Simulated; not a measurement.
The parent structure is LiFeP (space group P4/nmm, No. 129; non-magnetic).

```
CELL_PARAMETERS angstrom
      3.64623     0.00000     0.00000
      0.00000     3.64623     0.00000
      0.00000     0.00000     5.82187
ATOMIC_POSITIONS crystal
  Li 0.00000 0.50000 0.65402
  Li 0.50000 0.00000 0.34598
  Fe 0.00000 0.00000 0.00000
  Fe 0.50000 0.50000 0.00000
  P  0.50000 0.00000 0.79288
  P  0.00000 0.50000 0.20712
```

Calculations: PBEsol (PAW, spin-orbit coupling left out).

For the base:

* **Pressure**: 0.0 GPa

One thing is altered: an isotropic linear strain of +4.24 %; the atoms relax in the strained cell.

What happens to the largest internal atomic displacement, pressure and energy relative to the base?

The largest internal atomic displacement amounts to 0.122 Å; the pressure (mean of the normal stresses, compression positive) goes from zero to -7.8 GPa; the energy increases by 47 meV/atom.

No phonon test of stability was made. Seeded moments were not kept for the base. All final runs are without spin polarisation.
